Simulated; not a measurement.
A computed series for KBr: response to strain

Start from KBr in the rock salt structure (space group Fm-3m, No. 225; a = 6.7055 Å). Axes: x, y, z lie along the cube axes.

Strains are applied to the cell and any free atomic positions relax; under biaxial strain the out-of-plane vector relaxes too.

The values are results of PBE, PAW, 420 eV (no spin-orbit coupling), not measurements.

```csv
"biaxial strain, plane normal [001], relaxed out of plane (%)",out-of-plane strain (%)
-3,1.04
-2.5,?
-2,0.69
-1.5,0.51
-1,0.34
-0.5,0.17
0,0.00
```

### Question
Fit ε⊥ = −νε + γε² (strains in %) to the rows shown and predict the withheld row.

### Answer
Least squares on the printed values gives ν = 0.34 (the biaxial Poisson response) and γ = 0.003 (largest residual 0.00 %); this predicts 0.86 %, and the run gives 0.86 %, in agreement.

No phonon test of stability was made.
